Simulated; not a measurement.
Consider TaAs (space group I4_1md, No. 109; a = 3.4632 Å, c = 11.7348 Å).

(Cell as relaxed with PBE.)

Levels (PAW, earlier PAW set): PBE (420 eV, no spin-orbit coupling); r2SCAN (500 eV, no SOC).

Each level relaxes its own structure.

```
base                      PBE    r2SCAN
-------------------  --------  --------
volume per atom      17.59 Å³  17.34 Å³
lattice parameter a   3.463 Å   3.442 Å
band gap                 zero      zero
```

It is then changed as follows: a hydrostatic pressure of 2.1 GPa.

```
quantity              PBE  r2SCAN
---------------  --------  ------
volume per atom  17.39 Å³     [?]
c/a ratio           3.381     [?]
```

What does r2SCAN give?


- volume per atom, r2SCAN: 17.15 Å³
- c/a ratio, r2SCAN: 3.397

PBE's volume per atom lies 0.24 Å³ above r2SCAN's (1.4 %); PBE's c/a ratio lies 0.016 below r2SCAN's. Neither level is exact; r2SCAN is the comparison here, not a measurement.

With Ta present, leaving out spin-orbit coupling can change the band edges. Load acts through the strain it causes; cell and atoms are relaxed under it. No phonon test of stability was made. The final runs are not spin-polarised. TaAs is a Weyl semimetal, so the zero gap is a property of the material; the Weyl points themselves need spin-orbit coupling to be described.
